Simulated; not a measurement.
# LiCrO2, magnetic orders

Consider LiCrO2 (space group R-3m, No. 166; ferromagnetic).

LiCrO2 is taken in the trigonal space group R-3m, hexagonal axes (No. 166), Pearson symbol hR4. Conventional cell: a = 2.945 Å, b = 2.945 Å, c = 14.391 Å, α = 90.00°, β = 90.00°, γ = 120.00°. Li on 3a is coordinated by 6 O at 2.156 Å (octahedral). Cr on 3b is coordinated by 6 O at 2.010 Å (octahedral). O on 6c is surrounded by 3 Cr at 2.010 Å and 3 Li at 2.156 Å (octahedral). (Neighbours: up to the widest gap in distance over summed covalent radii, below 1.35, at either atom; cation-cation and far metal-metal contacts left out.)
(The calculation used a cell of 4 atoms; values per cell refer to that cell.)

Each order is relaxed in cell and atoms; arrows give the starting signs on the magnetic atoms.

Level of theory: plane-wave PAW DFT at the PBE level (unnamed code 420 eV), no spin-orbit coupling, earlier PAW set.

Notes on the quantities. energy relative to the base: σ→0; to 0.01 eV only: unlike meshes or grids; gap character: in this cell's own zone, which can be folded; space group: of the atoms, moments ignored.

```tsv
change	band gap	largest site moment	energy relative to the base	gap character	space group
base	1.15 eV	2.41 μB	0 meV/atom	–	R-3m (No. 166)
↑↓ start, q = (0, 1/2, 1/2), 8 atoms	1.50 eV	2.29 μB	-26 meV/atom	direct at A	C2/m (No. 12)
↑↓ start, q = (1/2, 1/2, 1/2), 8 atoms	1.41 eV	2.41 μB	0 meV/atom	indirect, k = (0, 0.231, 0.231) in the run's primitive reciprocal basis → F	R-3m (No. 166)
non-magnetic	zero	–	+0.20 eV/atom	–	R-3m (No. 166)
↑↓ start, q = (0, 0, 1/2), 8 atoms	1.57 eV	2.29 μB	-26 meV/atom	direct at M₂	C2/m (No. 12)
```

The magnetic state is the one reached from the starting moments; the real material's order can differ, and small cells can't hold many antiferromagnetic ones. Stability against distortions was not tested. No Hubbard U is applied, and correlation can decide whether such a compound is a metal. A gap here joins edges of opposite spin (a spin-flip gap). Spin-polarised in the final run: ↑↓ start, q = (0, 1/2, 1/2), 8 atoms, base, ↑↓ start, q = (1/2, 1/2, 1/2), 8 atoms and ↑↓ start, q = (0, 0, 1/2), 8 atoms; the other runs are not. Labels are those of the standard path for the cell's own space group.
